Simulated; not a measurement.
zinc blende BeTe, (111) cell, strained to Ge (held in plane at the lattice of Ge): strain +1.75 and +1.75 % in plane, -0.66 % along the normal after relaxing.

```
CELL_PARAMETERS angstrom
      4.07496     0.00000     0.00000
     -2.03748     3.52902     0.00000
      0.00000     0.00000     9.74538
ATOMIC_POSITIONS crystal
  Be 0.00000 0.00000 0.99914
  Te 0.00000 0.00000 0.25086
  Be 0.33333 0.66667 0.33247
  Te 0.33333 0.66667 0.58420
  Be 0.66667 0.33333 0.66580
  Te 0.66667 0.33333 0.91753
```

Methods: PBE (plane waves to 420 eV, PAW); r2SCAN (plane waves to 500 eV, PAW); PBE with spin-orbit coupling (plane waves to 420 eV, PAW); HSE06 (plane waves to 420 eV, PAW); HSE06 with spin-orbit coupling (plane waves to 420 eV, PAW). Geometries and values that name no level are of the first. Values not marked SOC have no spin–orbit coupling. Its k-point mesh 9×9×3, Fermi–Dirac width 0.01 eV. HSE06 ran on meshes of its own (6×6×2); its edges and gaps are taken over the mesh and over extra points off it, mostly where PBE has its edges.

All levels ran on one geometry.

```csv
level,mesh,gap (eV),valence edge over the mean potential (eV),conduction edge (eV)
PBE,9×9×3,1.97,0.84,2.82
r2SCAN,9×9×3,2.32,0.68,3.00
HSE06,6×6×2,2.64,0.39,3.04
PBE+SOC,9×9×3,1.73,1.09,2.82
HSE06+SOC,6×6×2,2.38,0.66,3.04
```
